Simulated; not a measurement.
LaGaO3, pressure series

The parent structure is LaGaO3 (space group R-3c, No. 167; a = 5.523 Å, c = 13.273 Å (hexagonal axes)).

Cell and atoms are relaxed at each pressure.

Computed with plane-wave PAW DFT at the PBEsol level (unnamed code 420 eV), spin-orbit coupling left out.

Notes on the quantities. enthalpy: H = E + PV relative to the base's energy.

| case | electron mass | band gap | volume per atom | enthalpy |
|---|---|---|---|---|
| base | 0.37 mₑ along c, 0.59 mₑ across (at Γ) | 3.70 eV | 11.69 Å³ | – |
| pressure −2 GPa | 0.37 mₑ along c, 0.57 mₑ across (at Γ) | 3.58 eV | 11.82 Å³ | -0.15 eV/atom |
| pressure −1 GPa | 0.37 mₑ along c (at Γ) | ___ | 11.75 Å³ | -0.07 eV/atom |
| pressure 0.3 GPa | 0.37 mₑ along c, 0.59 mₑ across (at Γ) | 3.72 eV | 11.67 Å³ | +0.02 eV/atom |
| pressure 0.7 GPa | 0.37 mₑ along c, 0.59 mₑ across (at Γ) | 3.74 eV | 11.64 Å³ | +0.05 eV/atom |
| pressure 1.5 GPa | 0.38 mₑ along c, 0.60 mₑ across (at Γ) | 3.79 eV | 11.59 Å³ | +0.11 eV/atom |
| pressure 3 GPa | 0.38 mₑ along c, 0.61 mₑ across (at Γ) | 3.87 eV | 11.50 Å³ | +0.22 eV/atom |
| pressure 5 GPa | 0.38 mₑ along c, 0.63 mₑ across (at Γ) | 3.98 eV | 11.39 Å³ | +0.36 eV/atom |
| pressure 7.5 GPa | 0.39 mₑ along c, 0.65 mₑ across (at Γ) | 4.12 eV | ___ | +0.54 eV/atom |
| pressure 10 GPa | 0.39 mₑ along c, 0.67 mₑ across (at Γ) | 4.24 eV | ___ | +0.71 eV/atom |

**Question.** Some entries are withheld; estimate them.

**Answer.** 
- pressure −1 GPa, band gap: 3.64 eV
- pressure 7.5 GPa, volume per atom: 11.25 Å³
- pressure 10 GPa, volume per atom: 11.12 Å³

Load acts through the strain it causes; cell and atoms are relaxed under it. Effective masses come from finite differences of ±0.01 Å⁻¹. Stability against distortions was not tested. No other phases were tried under pressure.
